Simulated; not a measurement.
Base system: Ag2O (space group Pn-3m, No. 224; a = 4.812 Å). Axes: x, y, z lie along the cube axes.

Computed with PBE, scalar-relativistic without spin-orbit coupling.

Strains are applied to the cell and any free atomic positions relax.

One change was made to it. Results:

The pressure (mean of the normal stresses, compression positive) remains 0.0 GPa; the energy stays essentially unchanged; the largest internal atomic displacement amounts to 0.014 Å; the band gap stays zero.

Question: Name the change that was made.
A) tensor shear ε_xy = +0.67 %
B) tensor shear ε_xy = +2.00 %
C) tensor shear ε_xy = +1.67 %

Answer: A, tensor shear ε_xy = +0.67 %. For comparison, the largest internal atomic displacement in the other runs: tensor shear ε_xy = +2.00 % gives 0.043 Å; tensor shear ε_xy = +1.67 % gives 0.036 Å.

The mesh was chosen for an insulator and is coarse for the gapless case. Stability against distortions was not tested. No Hubbard U is applied, and correlation can decide whether such a compound is a metal. The final runs are not spin-polarised. A zero or small gap of Ag2O can be the functional's error rather than a property of the material.
